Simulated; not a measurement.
A structure of PtS2 on PtS2 on PtS2 on PtS2 on PtS2 on PtS2 (PtS2 octahedral (1T); facing S atop S, which symmetry holds and which is mostly a maximum against sliding) off equilibrium:

```yaml
crystal:
  lattice:
    - [3.54132, 0.00000, 0.00000]
    - [-1.77066, 3.06688, 0.00000]
    - [0.00000, 0.00000, 48.26000]
  atoms:
    - { symbol: S, position: [0.66667, 0.33333, 0.18649] }
    - { symbol: Pt, position: [0.00000, 0.00000, 0.21198] }
    - { symbol: S, position: [0.33333, 0.66667, 0.23746] }
    - { symbol: S, position: [0.33333, 0.66667, 0.30170] }
    - { symbol: Pt, position: [0.66667, 0.33333, 0.32719] }
    - { symbol: S, position: [0.00000, 0.00000, 0.35267] }
    - { symbol: S, position: [0.00000, 0.00000, 0.41691] }
    - { symbol: Pt, position: [0.33333, 0.66667, 0.44240] }
    - { symbol: S, position: [0.66667, 0.33333, 0.46788] }
    - { symbol: S, position: [0.66667, 0.33333, 0.53212] }
    - { symbol: Pt, position: [0.00000, 0.00000, 0.55760] }
    - { symbol: S, position: [0.33333, 0.66667, 0.58309] }
    - { symbol: S, position: [0.33333, 0.66667, 0.64733] }
    - { symbol: Pt, position: [0.66667, 0.33333, 0.67281] }
    - { symbol: S, position: [0.00000, 0.00000, 0.69830] }
    - { symbol: S, position: [0.00000, 0.00000, 0.76254] }
    - { symbol: Pt, position: [0.33333, 0.66667, 0.78802] }
    - { symbol: S, position: [0.66667, 0.33333, 0.81351] }
```

All values below come from PBE+D3(BJ) (plane waves to 420 eV, PAW). Scalar-relativistic, without spin–orbit coupling. Its k-point mesh 9×9×1, Fermi–Dirac width 0.01 eV. A dipole correction is on.

What forces act on the atoms (eV/Å, in the order given)?


```
atom     Fx     Fy      Fz
----  -----  -----  ------
S1    0.000  0.000  -0.152
Pt2   0.000  0.000  -0.011
S3    0.000  0.000  -0.143
S4    0.000  0.000   0.146
Pt5   0.000  0.000   0.003
S6    0.000  0.000  -0.140
S7    0.000  0.000   0.141
Pt8   0.000  0.000   0.000
S9    0.000  0.000  -0.141
S10   0.000  0.000   0.141
Pt11  0.000  0.000   0.000
S12   0.000  0.000  -0.141
S13   0.000  0.000   0.140
Pt14  0.000  0.000  -0.003
S15   0.000  0.000  -0.146
S16   0.000  0.000   0.143
Pt17  0.000  0.000   0.011
S18   0.000  0.000   0.152
```
